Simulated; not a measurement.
# (Al,Ga)N: Al$_{13}$Ga$_{5}$N$_{18}$

A 72-atom cell of (Al,Ga)N started in the wurtzite structure, site fractions Al 0.722, Ga 0.278, short-range order +0.15 in the first shell of the mixed sites (0 is random, a negative value favours unlike neighbours), space group P1 at the end.

The mixing enthalpy is taken against the end members in the wurtzite type, relaxed in the same cell and mesh.

Level of theory: PBE (plane waves to 420 eV, PAW). No spin–orbit coupling; PBE gaps are too small against experiment. Its k-point mesh 2×2×2, Fermi–Dirac width 0.01 eV.

volume per atom: 10.95 Å³
Al–N bonds: 1.910 Å on average, from 1.888 to 1.935 (104)
Ga–N bonds: 1.960 Å on average, from 1.943 to 1.978 (40)
mixing enthalpy per site of the mixed sublattice: 10 meV
departure of the mean lattice parameter from Vegard's line: under 0.15 %, inside the noise of the relaxations
PBE gap over the mesh and listed points off it: 3.28 eV
gap bowing from this cell (PBE): 0.5 eV

```xyz
72
Lattice="9.4608 -0.0002 -0.0002 -4.7306 8.1913 0.0001 -0.0002 0.0000 10.1743" Properties=species:S:1:pos:R:3 pbc="T T T"
Al     0.0039     1.8096    -0.0146
Al     0.0044     1.8131     5.0720
Ga    -1.5538     4.5550     0.0210
Ga    -1.5597     4.5526     5.0626
Al    -3.1573     7.2981     0.0142
Al    -3.1549     7.2992     5.0524
Ga     3.1433     1.7999     0.0059
Al     3.1460     1.8070     5.0611
Al     1.5653     4.5632     0.0022
Al     1.5698     4.5566     5.0647
Al     0.0131     7.2801     0.0011
Al     0.0101     7.2857     5.0626
Ga     6.3153     1.7898     0.0090
Al     6.3103     1.7978     5.0660
Ga     4.7196     4.5642     0.0351
Ga     4.7191     4.5568     5.0506
Al     3.1434     7.2868    -0.0015
Al     3.1433     7.2887     5.0621
Al     1.5675     0.9104     2.5428
Al     1.5690     0.9142     7.6053
Al     0.0121     3.6307     2.5334
Al     0.0163     3.6273     7.6199
Al    -1.5742     6.3862     2.5323
Ga    -1.5660     6.3918     7.6263
Al     4.7309     0.9024     2.5565
Al     4.7343     0.8987     7.5924
Al     3.1378     3.6397     2.5472
Ga     3.1298     3.6302     7.6160
Al     1.5765     6.3725     2.5293
Al     1.5724     6.3770     7.6150
Al     7.8922     0.9072     2.5423
Al     7.8886     0.9073     7.6028
Al     6.3093     3.6330     2.5508
Ga     6.3151     3.6188     7.6190
Al     4.7266     6.3887     2.5330
Ga     4.7222     6.3982     7.6291
N     -0.0010     1.8165     1.9112
N     -0.0003     1.8208     6.9973
N     -1.5712     4.5513     1.9953
N     -1.5317     4.5335     7.0287
N     -3.1538     7.2890     1.9295
N     -3.1535     7.3251     6.9601
N      3.1539     1.8136     1.9834
N      3.1514     1.7702     6.9821
N      1.5734     4.5556     1.9195
N      1.5321     4.5803     6.9809
N      0.0059     7.2865     1.9219
N      0.0433     7.2983     6.9745
N      6.3074     1.8104     1.9821
N      6.3105     1.7682     6.9807
N      4.7266     4.5522     2.0074
N      4.7271     4.5563     7.0077
N      3.1464     7.2865     1.9203
N      3.1087     7.3020     6.9796
N      1.5699     0.9142     4.4557
N      1.5365     0.8846     9.5250
N      0.0469     3.6087     4.4402
N      0.0450     3.6130     9.5402
N     -1.5742     6.4244     4.4449
N     -1.5777     6.4225     9.6024
N      4.7298     0.9071     4.4684
N      4.7293     0.8631     9.5087
N      3.1026     3.6146     4.4556
N      3.1116     3.6584     9.5817
N      1.5771     6.3704     4.4487
N      1.5766     6.3713     9.5504
N      7.8914     0.9101     4.4611
N      7.9259     0.8845     9.5251
N      6.3109     3.5905     4.4478
N      6.3071     3.6366     9.5769
N      4.7260     6.4289     4.4422
N      4.7297     6.4212     9.6024
```
